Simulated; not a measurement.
## Point defect Li interstitial in orthorhombic CsPbBr3

All values below come from PBE, PAW (plane waves to 420 eV). Cell: 80 sites, 2×1×2 repeats of a cell of 20 atoms; final energies on a 1×2×1 shifted mesh. Site at the start: void with 3Br1Pb nearest. Finite-size correction: monopole term and site-potential alignment. Dielectric constants: PBE linear response of the host. Host gap at this level: 2.13 eV. Finite-size and sampling errors can reach tenths of an eV here.  Spin–orbit coupling is left out, which matters for these heavy elements. Each state is the lowest found from its start.

The name describes the start; the neighbours show where the atoms ended.

Charges with a result: +1, 0. Others weren't obtained, and one of them could lie lower, also by skipping a charge.

```tsv
charge	moment (μB)	point group	largest move off a lattice site (Å)	neighbours of the last Li atom of the defect at the end (Å)	image correction with alignment (eV)
+1	not spin-polarised	C1	0.74	Br 2.54, Br 2.57, Br 2.57, Br 2.65, Pb 3.34	0.07
0*	1.0	C1	0.76	Br 2.54, Br 2.56, Br 2.56, Br 2.64, Pb 3.33	–
```

* At this level the carrier isn't localised at the defect: at charge 0 electrons occupy the conduction band. Such a state is shallow or no state of the defect, and this cell gives it no level.

Point groups are those of the whole cell at tolerances of 0.03 and 0.1 Å ("near" where only the looser one holds); none is given for unsettled states.

Flagged in the runs: a host whose relaxation on this sampling wasn't shown to rest.
